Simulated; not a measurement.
Consider the energy change from cell B to cell A (net 1 S taken out, other atoms rearranged, in a slab cell with 16 atoms a plane). Reaction: cell B → cell A + S (Fddd). A negative value means that the right-hand side lies lower.

Cell A: a layer of MoS2 (R3m), 48 atoms, hexagonal cell of 12.61 Å (137.8 Å²), symmetry P3m1 within 0.02 Å, 3.3 Å thick under 16 Å of vacuum, in-plane vectors held at the crystal's; planes from bottom to top: S16 | Mo16 | O | S15; added, foreign or displaced atoms, within the planes: O bound to 3 Mo at 2.06 Å; the host is a cell whose start was taken from, or built on, an entry of a structure database, and that this text hasn't matched to a measured one; spin state with PBE: run without spin, k-point mesh 2×2×1.
```
CELL_PARAMETERS angstrom
     12.61276     0.00000     0.00000
     -6.30638    10.92297     0.00000
      0.00000     0.00000    18.91874
ATOMIC_POSITIONS crystal
  Mo 0.00637 0.00318 0.49790
  O  0.16667 0.08333 0.55560
  S  0.16667 0.08333 0.41008
  Mo 0.00063 0.24937 0.50019
  S  0.16709 0.32866 0.58282
  S  0.16787 0.33392 0.41748
  Mo 0.00025 0.50013 0.50116
  S  0.16665 0.58333 0.58421
  S  0.16732 0.58366 0.41871
  Mo 0.00063 0.75126 0.50019
  S  0.16709 0.83844 0.58282
  S  0.16787 0.83394 0.41748
  Mo 0.24682 0.00318 0.49790
  S  0.41156 0.08291 0.58282
  S  0.41606 0.08213 0.41748
  Mo 0.24682 0.24363 0.49790
  S  0.41156 0.32866 0.58282
  S  0.41606 0.33392 0.41748
  Mo 0.25019 0.49934 0.50144
  S  0.41625 0.58250 0.58460
  S  0.41685 0.58370 0.41886
  Mo 0.25019 0.75086 0.50144
  S  0.41625 0.83375 0.58460
  S  0.41685 0.83315 0.41886
  Mo 0.49914 0.99981 0.50144
  S  0.66667 0.08335 0.58421
  S  0.66634 0.08268 0.41871
  Mo 0.49874 0.24937 0.50019
  S  0.66533 0.33267 0.58358
  S  0.66677 0.33338 0.41811
  Mo 0.49914 0.49934 0.50144
  S  0.66667 0.58333 0.58421
  S  0.66634 0.58366 0.41871
  Mo 0.50000 0.75000 0.50193
  S  0.66750 0.83375 0.58460
  S  0.66630 0.83315 0.41886
  Mo 0.75066 0.99981 0.50144
  S  0.92134 0.08291 0.58282
  S  0.91608 0.08213 0.41748
  Mo 0.74987 0.24975 0.50116
  S  0.91733 0.33267 0.58358
  S  0.91662 0.33338 0.41811
  Mo 0.74987 0.50013 0.50116
  S  0.91733 0.58467 0.58358
  S  0.91662 0.58323 0.41811
  Mo 0.75066 0.75086 0.50144
  S  0.92134 0.83844 0.58282
  S  0.91608 0.83394 0.41748
```

Cell B: a layer of MoS2 (R3m), 49 atoms, hexagonal cell of 12.61 Å (137.8 Å²), symmetry P3m1 within 0.02 Å, 4.5 Å thick under 16 Å of vacuum, in-plane vectors held at the crystal's; planes from bottom to top: S16 | Mo16 | S16 | O, its two faces unlike (dipole correction applied); added, foreign or displaced atoms, above the top plane: O bound to 1 S at 1.49 Å; the host is a cell whose start was taken from, or built on, an entry of a structure database, and that this text hasn't matched to a measured one; spin state with PBE: run without spin, k-point mesh 2×2×1.
```xyz
49
Lattice="12.6128 0.0000 0.0000 -6.3064 10.9230 0.0000 0.0000 0.0000 20.3175" Properties=species:S:1:pos:R:3 pbc="T T T"
Mo    -0.0280    -0.0162     9.4412
S      1.5766     0.9102    10.9242
S      1.5766     0.9102     7.9005
Mo    -1.5767     2.7308     9.4599
S      0.0022     3.6407    11.0280
S     -0.0164     3.6521     7.8808
Mo    -3.1529     5.4617     9.4665
S     -1.5756     6.3723    11.0328
S     -1.5787     6.3705     7.8956
Mo    -4.7298     8.1921     9.4599
S     -3.1524     9.1045    11.0280
S     -3.1517     9.0828     7.8808
Mo     3.1812    -0.0162     9.4412
S      4.7284     0.9085    11.0280
S      4.7476     0.9189     7.8808
Mo     1.5766     2.7631     9.4412
S      3.1510     3.6407    11.0280
S      3.1695     3.6521     7.8808
Mo    -0.0035     5.4605     9.4611
S      1.5766     6.3717    11.0288
S      1.5766     6.3714     7.8951
Mo    -1.5792     8.1897     9.4611
S     -0.0001     9.1025    11.0288
S     -0.0003     9.1026     7.8951
Mo     6.3073     0.0035     9.4611
S      7.8830     0.9091    11.0328
S      7.8830     0.9126     7.8956
Mo     4.7299     2.7308     9.4599
S      6.3040     3.6396    11.0330
S      6.3096     3.6429     7.8977
Mo     3.1567     5.4605     9.4611
S      4.7288     6.3723    11.0328
S      4.7319     6.3705     7.8956
Mo     1.5766     8.1922     9.4618
S      3.1532     9.1025    11.0288
S      3.1535     9.1026     7.8951
Mo     9.4587     0.0035     9.4611
S     11.0375     0.9085    11.0280
S     11.0184     0.9189     7.8808
Mo     7.8830     2.7304     9.4665
S      9.4620     3.6396    11.0330
S      9.4563     3.6429     7.8977
Mo     6.3061     5.4617     9.4665
S      7.8830     6.3745    11.0330
S      7.8830     6.3680     7.8977
Mo     4.7324     8.1897     9.4611
S      6.3056     9.1045    11.0280
S      6.3049     9.0828     7.8808
O      1.5766     0.9102    12.4098
```

Reference: S (Fddd), 32 atoms in the cell, k-point mesh 4×4×4 on the run's own vectors. Conventional cell: a = 10.3249 Å, b = 12.6972 Å, c = 24.3792 Å, α = 90.00°, β = 90.00°, γ = 90.00°.

Computed with an electronic-structure code (plane waves, PAW), its PAW set soft_1, cutoff 420 eV, 500 eV for r2SCAN. The structures are at rest with PBE+D3(BJ), within the held lattices; other levels are single points on them. Neutral cells; Fermi-Dirac smearing of at most 0.05 eV in the solids, energies taken to zero width. The lattices are those relaxed with PBE+D3(BJ), so at other levels the solids can be strained, which adds to the spread. Larger cells are relaxed from a start prepared with the learned potential CHGNet, on a coarser mesh till forces fall under 0.03 eV/Å, which some starts already meet. A dispersion term (D3(BJ), or D4 for r2SCAN) was computed beside these levels and is taken off wherever the name lacks it. Static lattices, no vibrational contributions. No structure search was made; lower ones may exist. The d electrons get no Hubbard U. Values are for these cell sizes. Cell A has symmetry P3m1 within 0.02 Å and got no random move, so less symmetric positions, which may lie lower, weren't tried. Cell B has symmetry P3m1 within 0.02 Å and got no random move, so less symmetric positions, which may lie lower, weren't tried.

**Question.** What value does PBE+D3(BJ) give?

**Answer.** -0.55 eV, for cell B → cell A + S (Fddd).

**Question.** How does the value move with the functional?

**Answer.** 
```json
[
 {"Method": "PBE", "value (eV)": "-0.83", "less PBE+D3(BJ)": "-0.28"},
 {"Method": "r2SCAN", "value (eV)": "-0.90", "less PBE+D3(BJ)": "-0.35"},
 {"Method": "r2SCAN+D4", "value (eV)": "-0.84", "less PBE+D3(BJ)": "-0.29"}
]
```

The levels shown span 0.35 eV, from r2SCAN (-0.90) to PBE+D3(BJ) (-0.55).

The program is a quantum-chemistry and plane-wave code.
